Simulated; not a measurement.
A run of a hypothetical layered SiO2 (P-3m1, six-coordinate Si; P = −2 GPa, so under tension) with plane-wave PAW DFT at the r2SCAN+rVV10 level (500 eV), scalar-relativistic without spin-orbit coupling.

Input:
```yaml
crystal:
  lattice:
    - [2.6735993046, 0, 0]
    - [-1.3367996523, 2.3154049173, 0]
    - [0, 0, 4.6734382662]
  atoms:
    - { symbol: Si, position: [0, 0, 0] }
    - { symbol: O, position: [0.6666666667, 0.3333333333, 0.193206744] }
    - { symbol: O, position: [0.3333333333, 0.6666666667, 0.806793256] }
basis: { ecutwfc: 500, ecutrho_ratio: 4, xc_grid: 4, fft_grid_basis: typed }
kpoints: { mp_grid: { grid: [14, 14, 7] } }
hamiltonian:
  xc: r2scan
  dispersion: rvv10
  pseudopotentials: { kind: paw }
scf: { occupations: { method: fermi_dirac, width: 0.05 } }
relax: { f_tol: 0.01, max_steps: 60, cell: { stress_tol: 0.02, p_target: -2.0 } }
output: { forces: true, stress: true }
checkpoint: { write: state.ck, write_every: 1000 }
```

Last progress lines:
```
SCF iter   4: F=—  HF=-1777.953753 eV  |F-HF|=—  |Δ(HF+E_count)|=   1.82e-5  Δρ=5.23e-5  dr2=1.27e-6  dr2_τ=1.15e-7  ethr=7.47e-8  ⟨swp⟩=2.1  Hψ=3445  notcnv=0
SCF iter   5: F=—  HF=-1777.953753 eV  |F-HF|=—  |Δ(HF+E_count)|=   3.11e-7  Δρ=2.02e-5  dr2=1.30e-7  dr2_τ=1.69e-8  ethr=7.92e-9  ⟨swp⟩=2.8  Hψ=3274  notcnv=0
SCF iter   6: F=—  HF=-1777.953753 eV  |F-HF|=—  |Δ(HF+E_count)|=   1.50e-7  Δρ=7.56e-6  dr2=2.66e-8  dr2_τ=2.42e-9  ethr=8.10e-10  ⟨swp⟩=2.5  Hψ=3074  notcnv=0
SCF iter   7: F=—  HF=-1777.953753 eV  |F-HF|=—  |Δ(HF+E_count)|=   9.40e-9  Δρ=5.10e-7  dr2=2.89e-10  dr2_τ=2.07e-11  ethr=1.66e-10  ⟨swp⟩=2.4  Hψ=3067  notcnv=0
SCF iter   8: F=—  HF=-1777.953753 eV  |F-HF|=—  |Δ(HF+E_count)|=  1.05e-11  Δρ=4.17e-7  dr2=8.57e-11  dr2_τ=7.15e-12  ethr=1.80e-12  ⟨swp⟩=2.8  Hψ=3303  notcnv=0
SCF iter   9: F=-1777.953753 eV  HF=-1777.953753 eV  |F-HF|=4.55e-13  |Δ(HF+E_count)|=  3.59e-11  Δρ=2.61e-8  dr2=2.56e-13  dr2_τ=2.02e-14  ethr=1.00e-12  ⟨swp⟩=6.8  Hψ=10918  notcnv=0
```

Task: Can its results be used?

Result: Convergence was not reached. The program's message: variable-cell relaxation did not converge after 60 `relax_step` rows, as none of its last 5 fresh-basis SCF(s) at a relaxed cell met both thresholds with a finite energy. […] At the last of these checks the stress was still 1.92 GPa off its target, and the misfit had grown from check to check. The c axis had stretched from 4.67 to 13.49 Å by the end: the tension pulls the weakly bound layers apart, so this is no near miss that a few more steps would mend. No energy, gap or geometry from it is taken as a result.
